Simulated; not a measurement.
Take ZrO$_{2}$ (space group Pca2_1, No. 29; a = 5.2566 Å, b = 5.0501 Å, c = 5.0704 Å) as the base. Axes: x, y, z lie along a, b, c of the conventional cell.

Computed with plane-wave PAW DFT at the PBEsol level (unnamed code 420 eV), without spin-orbit coupling.

The change: biaxial strain +4.90 %, plane normal [001], relaxed out of plane (Cartesian); in-plane vectors clamped, the third vector and the atoms free.

**Question.** Predict the new energy relative to the base and ratio −ε⊥/ε∥.

**Answer.** The energy grows by 59 meV/atom; the ratio −ε⊥/ε∥ is 0.45.

Whether these cells are dynamically stable was not tested. This is not the structure that ZrO2 has at room temperature and ambient pressure.
